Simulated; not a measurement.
V2GeC (P6₃/mmc, No. 194, 8 atoms in the cell; start mp-9957) was calculated with r²SCAN (plane waves, PAW).

Settings: plane-wave cutoff 560 eV, 24×24×6 k mesh (along the axes of the cell as run), Fermi–Dirac smearing 0.05 eV, no spin polarisation, scalar-relativistic PAW data made under PBE.

Cell (relaxed at this level):

```yaml
crystal:
  lattice:
    - [3.00158, 0.00000, 0.00000]
    - [-1.50079, 2.59945, 0.00000]
    - [0.00000, 0.00000, 12.03092]
  atoms:
    - { symbol: V, position: [0.66667, 0.33333, 0.58867] }
    - { symbol: V, position: [0.33333, 0.66667, 0.41133] }
    - { symbol: V, position: [0.33333, 0.66667, 0.08867] }
    - { symbol: V, position: [0.66667, 0.33333, 0.91133] }
    - { symbol: Ge, position: [0.66667, 0.33333, 0.25000] }
    - { symbol: Ge, position: [0.33333, 0.66667, 0.75000] }
    - { symbol: C, position: [0.00000, 0.00000, 0.50000] }
    - { symbol: C, position: [0.00000, 0.00000, 0.00000] }
```

What does this level give for the bulk modulus?


- bulk modulus = 197 GPa

Note: the run has no spin polarisation, so it can have missed a magnetic state; the bulk modulus is −V dP/dV from two relaxed cells at ±2 % in volume; the relaxation could not lower the start's symmetry, so the cell can be a saddle point above a distorted one.

Computed values are for the static lattice.

A start named mp-… is a Materials Project structure, which need not be a measured phase.
